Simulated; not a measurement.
A 64-atom cell of As on the Si site in 3C silicon carbide, charge +1, off equilibrium (a step of a relaxation). Method: PBE, PAW (plane waves to 420 eV). 2×2×2 shifted k-points, no spin polarisation. The relaxation began from host sites, with small random moves. Other starts of this defect can end lower.

```
64
Lattice="8.760 0.000 0.000 0.000 0.000 -8.760 0.000 8.760 0.000" Properties=species:S:1:pos:R:3 pbc="T T T"
As     0.043     0.042    -0.002
Si     0.048     2.154    -2.196
Si     2.172     2.200     0.057
Si     2.138    -0.010    -2.218
C      1.098     3.295    -1.036
C      1.137     1.120    -3.250
C      3.249     1.051    -1.075
C      3.293     3.285    -3.290
Si     0.008     4.383     0.002
Si     0.009     6.625    -2.212
Si     2.130     6.564    -0.003
Si     2.192     4.378    -2.181
C      1.082     7.611    -1.118
C      1.097     5.479    -3.293
C      3.278     5.470    -1.097
C      3.287     7.672    -3.290
Si    -0.004    -0.001    -4.372
Si    -0.049     2.158    -6.555
Si     2.188     2.193    -4.372
Si     2.131    -0.003    -6.580
C      1.092     3.277    -5.472
C      1.063     1.146    -7.666
C      3.290     1.102    -5.478
C      3.289     3.293    -7.667
Si    -0.006     4.377    -4.374
Si     0.052     6.599    -6.563
Si     2.184     6.564    -4.379
Si     2.191     4.377    -6.578
C      1.144     7.680    -5.506
C      1.089     5.421    -7.690
C      3.277     5.471    -5.473
C      3.254     7.621    -7.638
Si     4.374    -0.003    -0.006
Si     4.380     2.181    -2.191
Si     6.598     2.144     0.027
Si     6.556    -0.058    -2.184
C      5.476     3.281    -1.103
C      5.483     1.099    -3.286
C      7.659     1.152    -1.113
C      7.668     3.289    -3.278
Si     4.380     4.373    -0.005
Si     4.378     6.563    -2.196
Si     6.627     6.576     0.017
Si     6.564     4.376    -2.184
C      5.429     7.703    -1.099
C      5.481     5.482    -3.286
C      7.696     5.424    -1.085
C      7.634     7.614    -3.283
Si     4.386    -0.001    -4.386
Si     4.381     2.193    -6.562
Si     6.568     2.190    -4.389
Si     6.612    -0.041    -6.583
C      5.472     3.283    -5.483
C      5.515     1.094    -7.710
C      7.616     1.089    -5.509
C      7.673     3.230    -7.688
Si     4.388     4.380    -4.384
Si     4.373     6.575    -6.570
Si     6.575     6.569    -4.372
Si     6.566     4.372    -6.569
C      5.481     7.662    -5.469
C      5.478     5.467    -7.664
C      7.657     5.475    -5.478
C      7.611     7.681    -7.685
```

Which atoms (counted from 1) feel the largest forces, and how much energy is released by the end of this relaxation?


| atom | Fx | Fy | Fz | size (eV/Å) |
|---|---|---|---|---|
| Si10 | -0.96 | -2.81 | -0.19 | 2.98 |
| Si43 | -2.02 | -1.26 | -1.37 | 2.75 |
| Si52 | -2.27 | 1.20 | 0.61 | 2.64 |
| C64 | 2.44 | -0.42 | 0.57 | 2.54 |
| Si20 | 2.33 | 0.48 | 0.13 | 2.38 |
Relaxation lowers the energy by 1.69 eV.
